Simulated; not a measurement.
System: TiAl (model structure, from the CuPt type, R-3m, No. 166). Method: HSE06 (PAW).

Input file:

Input:
```yaml
crystal:
  lattice:
    - [1.4375488067, 0.8299693592, 4.6467984782]
    - [-1.4375488067, 0.8299693592, 4.6467984782]
    - [0.0, -1.6599382125, 4.6467985685]
  atoms:
    - { symbol: Al, position: [0.0, 0.0, 0.0] }
    - { symbol: Ti, position: [0.5, 0.5, 0.5] }
kpoints:
  mp_grid: { grid: [10, 10, 10] }
hamiltonian:
  xc: hse06
  pseudopotentials: { kind: paw }
  dispersion: none
scf:
  occupations: { method: fermi_dirac, width: 0.1 }
output:
  forces: true
  stress: true
  eigenvalues: true
basis:
  ecutwfc: 500
  ecutrho_ratio: 4
  xc_grid: 2
magnetization:
  spin_polarized: false
```

How many irreducible k-points, plane waves at Γ does the program set up, and what pressure does the run end with?

116 irreducible k-points, 833 plane waves at Γ; P = 0.12 GPa. This small mean hides two opposite stresses: the cell is compressed in the hexagonal plane (0.45 GPa) and stretched along c (-0.53 GPa).

The run printed, among other lines:

```
WARN output.stress: scf.convergence.dr2_threshold = 1e-7 eV (the SCF's general default) is looser than the 2e-10 eV advised for a printed stress (1e-10 eV for …
WARN output.stress: scf.exx.energy_threshold = 1e-6 eV is looser than the 2e-8 eV advised for a stress under a hybrid functional (1e-8 eV for each atom of the …
Crystal: 2 atoms, lattice volume = 33.265 Å³
Basis set: ecut = 500 eV, 833 PW (Γ), FFT grids on a1−a3, a2−a3, a3, exchange–correlation on 48×48×72 points (8 copies of the dense FFT grid, shifted against one another)
Bands: 12, of which v1, the nominal top of the filled ones, is band 8 counted from 1 (7 counted from 0)
Symmetry: 12 space group operations
Space group: R-3m (ITA 166), of the structure as read, at distance tolerance 3.2e-5 Å
k-points: 116 of 1000
SCF iter   1: F=—  HF=-3037.580341 eV  |F-HF|=—  |Δ(HF+E_count)|=         —  Δρ=6.04e-3  dr2=1.84e-2
SCF iter   2: F=—  HF=-3037.579669 eV  |F-HF|=—  |Δ(HF+E_count)|=   6.72e-4  Δρ=4.30e-3  dr2=1.18e-2
  ...
SCF 1 converged in 8 iterations: F = -3037.578054 eV  dr2 = 5.58e-11
Crystal: 2 atoms, lattice volume = 33.265 Å³
Initial density: handed on by an earlier stage of this run
Crystal: 2 atoms, lattice volume = 33.265 Å³
SCF iter   5: F=—  HF=-3037.238148 eV  |F-HF|=—  |Δ(HF+E_count)|=   3.62e-7  Δρ=7.69e-6  dr2=1.31e-8
SCF iter   6: F=-3037.238148 eV  HF=-3037.238148 eV  |F-HF|=2.90e-9  |Δ(HF+E_count)|=   3.17e-9  Δρ=2.65e-6  dr2=3.54e-9
SCF 3 converged in 6 iterations: F = -3037.238148 eV  dr2 = 3.54e-9
WARN: the band table was not solved further …
Free energy (F): -3037.238148 eV
Internal energy: -3037.186152 eV  (E = F + TS)
E sigma→0 (E₀):  -3037.212150 eV
Fermi energy:    10.638556 eV
--- Forces (eV/Å), atoms counted from 1 ---
  atom   1  Al    -0.00000000    -0.00000000    -0.00000000
  atom   2  Ti    -0.00000000     0.00000000     0.00000000
--- Stress (GPa, compression-positive) ---
        0.449453       0.000000      -0.000000
        0.000000       0.449453      -0.000000
        0.000000      -0.000000      -0.528077
  P = ⅓ Tr σ = 0.1236 GPa (1.236 kbar)
```

The PAW data were made under PBE.

Note: hybrids on metals are sensitive to the k mesh and can open a false gap. Note: the cell keeps the symmetry of its start, so it can be a saddle point.

Computing time: very roughly 5 core-minutes.

A model structure was made by putting elements into a prototype or built by hand; it is no filed structure, need not be a known phase, and can be a saddle point held by its symmetry.
